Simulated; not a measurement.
Band-edge transport in monolayers: monolayer SnSe under several functionals (unnamed code without spin-orbit coupling). The PBE cell:

```cif
data_Se2Sn2
_chemical_formula_sum 'Sn2 Se2'
_space_group_name_H-M_alt 'P 1'
_space_group_IT_number 1
_cell_length_a 4.29234
_cell_length_b 4.39260
_cell_length_c 19.02253
_cell_angle_alpha 90.000
_cell_angle_beta 90.000
_cell_angle_gamma 90.000
loop_
_space_group_symop_operation_xyz
  'x, y, z'
loop_
_atom_site_label
_atom_site_type_symbol
_atom_site_fract_x
_atom_site_fract_y
_atom_site_fract_z
_atom_site_occupancy
Sn1 Sn 0.75000 0.91142 0.57213 1
Sn2 Sn 0.25000 0.41142 0.42787 1
Se1 Se 0.25000 0.46318 0.57059 1
Se2 Se 0.75000 0.96318 0.42941 1
```

```
Functional  cell relaxed with  band gap  electron conductivity mass  hole conductivity mass
----------  -----------------  --------  --------------------------  ----------------------
PBE                       PBE   0.93 eV                    0.145 mₑ                0.149 mₑ
HSE06                     PBE       ___                         ___                     ___
```

Question: Given the cheaper levels, estimate the HSE06 row.

Answer: 
- HSE06, band gap: 1.37 eV
- HSE06, electron conductivity mass: 0.145 mₑ
- HSE06, hole conductivity mass: 0.143 mₑ

For the band gap, PBE gives 0.93 eV and HSE06 1.37 eV: PBE lies 32 % below.

Masses are for dilute carriers at 300 K, harmonic means over directions unless an axis is named. Spin-orbit coupling is left out.
